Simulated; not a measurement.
## Habitual settings against a tight run: Ta₃Ru₂ (P4/mmm, 10 atoms in the cell)

Self-consistent single point.

```
Ta3Ru2
1.0
    3.25844     0.00000     0.00000
    0.00000     3.25844     0.00000
    0.00000     0.00000    16.10411
Ta Ru
6 4
Cartesian
  0.00000   0.00000  14.41978
  0.00000   0.00000   1.68433
  0.00000   0.00000   4.91562
  0.00000   0.00000  11.18849
  0.00000   0.00000   8.05205
  1.62922   1.62922   0.00000
  1.62922   1.62922   3.36656
  1.62922   1.62922  12.73754
  1.62922   1.62922   6.47659
  1.62922   1.62922   9.62752
```
Moments meant for the start (each program seeds them in its own way; μB, in the order of the atoms Ta Ta Ta Ta Ta Ta Ru Ru Ru Ru): 0.0 0.0 0.0 0.0 0.0 0.0 0.0 0.0 2.0 2.0.

Method of the run: PBEsol, PAW files made with PBE (plane waves).

Base settings: basis.ecutwfc = 420 eV; kpoints.mp_grid.grid = 5 5 1; hamiltonian.xc = pbesol; hamiltonian.pseudopotentials = {kind: paw} (the program's default PAW files); magnetization.spin_polarized = true; scf.occupations.method = cold; scf.occupations.width = 0.05 eV.

Tight run (finer mesh or higher cutoff; not a proven limit): basis.ecutwfc: 420 eV → 590 eV; kpoints.mp_grid.grid: 5 5 1 → 7 7 2; scf.convergence.dr2_threshold: default (1e-07 eV) → 1e-09 eV. It gave Fermi level (on the code's own zero) 19.47 eV; pressure -16.39 GPa; largest force (vector length) 0.173 eV/Å; size of the cell's spin moment 0.53 μB.

Quick runs, as changes from the base:
- A: the base itself
- B: basis.ecutwfc: 420 eV → 295 eV; kpoints.mp_grid.grid: 5 5 1 → 4 4 4; scf.occupations.method: cold → methfessel_paxton; scf.occupations.width: 0.05 eV → 0.5 eV; scf.convergence.dr2_threshold: default (1e-07 eV) → 0.0001 eV

Energies are extrapolated to zero smearing width, which holds to low order in the width alone.

The count of work is k-points × plane waves × bands × iterations; it is no time. 

Pressures in the table are the program's without its Pulay estimate, at a fixed set of plane waves; the tight run's value above holds the estimate.

The starting cell comes from a database of computed structures (which also holds hypothetical and non-ambient phases and stackings), without a prior relaxation at this level. Its lattice was rescaled by a random factor within 2.5 % of one. In runs A and B the starting moments vanished and the cell ended non-magnetic, while the tight run ended with a moment of 0.53 μB per cell. The misses in the table therefore hold this change of magnetic state as well as the settings' own effect. In the base run, with a pressure of about -17 GPa the cell is away from its equilibrium volume at this level. Without a gap this mesh is coarse (it stands for a supercell whose shortest vector is 16 Å).

| run | energy less tight (meV/atom) | pressure less tight (GPa) | largest miss in a force vector (eV/Å) | size of the net moment less tight (μB/atom) | count of work / tight |
|---|---|---|---|---|---|
| A | -5.3 | -0.23 | 0.241 | -0.05 | 0.21 |
| B | 122.7 | -6.93 | 0.219 | -0.05 | 0.34 |

Among the runs at the tight run's level, the energy misses run from 5.3 to 122.7 meV/atom.

Left out of this page: 4 runs of the series outside the window shown, repeating another row's setting, or not comparable.

Keys are those of the program.
